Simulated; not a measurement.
# Bi2Se3, stacking variants

Take Bi₂Se₃ in the Bi2Te3 type structure (space group R-3m, No. 166; a = 4.082 Å, c = 27.664 Å (hexagonal axes)) as the base.

Each stacking is fully relaxed; shifts [u, v] are in units of the layer's in-plane vectors (at 120° in hexagonal layers), while a₁, a₂ are such vectors taken at 60°.

All numbers come from PBEsol-D3(BJ) (PAW, scalar-relativistic without spin-orbit coupling), earlier PAW set.

Notes on the quantities. gap character: in this cell's own zone, which can be folded.

```csv
case,gap character,band gap,volume per atom
base,–,zero,26.61 Å³
"one layer a cell, next layer shifted by (a₁+a₂)/3, start R-3m",–,0.40 eV,29.15 Å³
"two layers a cell, second turned by 180° and shifted by (a₁+a₂)/3, start P6_3mc",direct at Γ,0.19 eV,26.89 Å³
"two layers a cell, second shifted by (a₁+a₂)/3, start P-3m1",direct at Γ,0.25 eV,27.91 Å³
"one layer a cell, next layer shifted by [0, 0], start P-3m1",direct at Γ,0.11 eV,27.32 Å³
"two layers a cell, second turned by 180° and shifted by [0, 0], start P6_3/mmc","indirect, Γ–M (29 % along) → Γ",0.41 eV,29.30 Å³
```

Spin-orbit coupling, missing from the scalar runs, can matter with Bi. Stability against distortions was not tested. The final runs are not spin-polarised. Gaps under 0.05 eV, about the width of the smearing, are given as zero. The zero or small gap of Bi2Se3 may open or grow at a better level of theory. Labels are those of the standard path for the cell's own space group.
